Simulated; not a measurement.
# KZnF3, element substitutions

Base system: KZnF3 in the cubic perovskite structure (space group Pm-3m, No. 221; a = 4.053 Å).

Each row replaces one element on all its sites; cell and atoms are relaxed.

All numbers come from PBEsol/PAW, no spin-orbit coupling, earlier PAW set.

Q: Only one of these has a direct gap. Which?
(A) F → Cl
(B) Zn → Ge
(C) Zn → V

A: B, Zn → Ge. Computed: Zn → V: indirect, R → Γ; F → Cl: indirect, R → Γ; Zn → Ge: direct at R

The magnetic state is the one reached from the starting moments; the real material's order can differ, and small cells can't hold many antiferromagnetic ones. Whether these cells are dynamically stable was not tested. As relaxed here, KZnCl3 and KGeF3 are hypothetical phases, not in the database extracts checked. Many cubic perovskites are stable only at high temperature; tilts and polar distortions were not tested.
